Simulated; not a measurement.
# The (110) surface of NiAl in its 1x1 cell (cut with top plane Al + Ni, bottom plane Al + Ni), outermost plane spacing 2.05 Å in the ideal cut

The numbers are results of PBE (plane waves to 420 eV, PAW), not measurements.

Model: 14-atom slab, Al7Ni7, 12.3 Å thick at the start, 13x9x1 mesh, Fermi-Dirac 0.1 eV, dipole correction, all atoms relaxed; symmetry of the start imposed; no spin (magnetic order not tried), no spin-orbit, no U.

| Item | Result |
|---|---|
| surface energy (mean of both faces) | 1.58 J/m² |
| surface energy before relaxation | 1.65 J/m² |
| work function of the top face | 4.75 eV |
| energy released by relaxation | 0.11 eV |
| cost | around 5 core-minutes (rough) |
